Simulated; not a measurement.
## MnSi: pressure series

The parent structure is MnSi (space group P2_13, No. 198; a = 4.560 Å; ferromagnetic).

Cell and atoms are relaxed at each pressure.

Method: r2SCAN, scalar-relativistic without spin-orbit coupling, earlier PAW set.

```csv
case,shortest interatomic distance,largest site moment
base,2.321 Å,2.19 μB
pressure 0.9 GPa,2.318 Å,2.18 μB
pressure 2.1 GPa,2.314 Å,2.17 μB
pressure 4.5 GPa,2.306 Å,2.15 μB
pressure 9 GPa,2.292 Å,2.11 μB
pressure 15 GPa,2.272 Å,2.02 μB
pressure 22.5 GPa,2.208 Å,1.04 μB
```

Every run started from high moments, and the low-moment state was not tried below 22.5 GPa. It is already the more stable one at 15 GPa, so that row is metastable and the moment's collapse belongs at a lower pressure than the table suggests. Real MnSi is a weak itinerant magnet with a long-period helix and a far smaller moment, which r2SCAN strongly overestimates; only ferromagnetic order was run. Load acts through the strain it causes; cell and atoms are relaxed under it. Stability against distortions was not tested. Competing high-pressure phases were not computed.
